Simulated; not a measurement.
## Pressure series in CsSnBr3

Base system: CsSnBr3 in the cubic perovskite structure (space group Pm-3m, No. 221; a = 5.829 Å).

Cell and atoms are relaxed at each pressure.

Method: r2SCAN (PAW, spin-orbit coupling left out).

| variant | band gap | density | shortest interatomic distance |
|---|---|---|---|
| base | 0.64 eV | 4.12 g/cm³ | 2.914 Å |
| pressure −2 GPa | 1.24 eV | 3.66 g/cm³ | 3.033 Å |
| pressure −1 GPa | 0.92 eV | 3.91 g/cm³ | 2.964 Å |
| pressure 0.9 GPa | 0.42 eV | 4.28 g/cm³ | 2.878 Å |
| pressure 2.1 GPa | 0.15 eV | 4.47 g/cm³ | 2.837 Å |
| pressure 4.5 GPa | zero | 4.78 g/cm³ | 2.774 Å |
| pressure 9 GPa | zero | 5.23 g/cm³ | 2.692 Å |
| pressure 15 GPa | zero | [?] | 2.614 Å |
| pressure 22.5 GPa | zero | [?] | 2.543 Å |
| pressure 30 GPa | zero | 6.61 g/cm³ | 2.489 Å |

Question: Fill in the withheld entries from the trend.

Answer: 
- pressure 15 GPa, density: 5.71 g/cm³
- pressure 22.5 GPa, density: 6.20 g/cm³

The mesh was chosen for an insulator and is coarse for the gapless case. Load acts through the strain it causes; cell and atoms are relaxed under it. No phonon test of stability was made. No other phases were tried under pressure. The final runs are not spin-polarised. Many cubic perovskites are stable only at high temperature; tilts and polar distortions were not tested. A zero or small gap of CsSnBr3 under pressure 2.1 GPa, CsSnBr3 under pressure 4.5 GPa, CsSnBr3 under pressure 9 GPa and CsSnBr3 under pressure 15 GPa can be the functional's error rather than a property of the material.
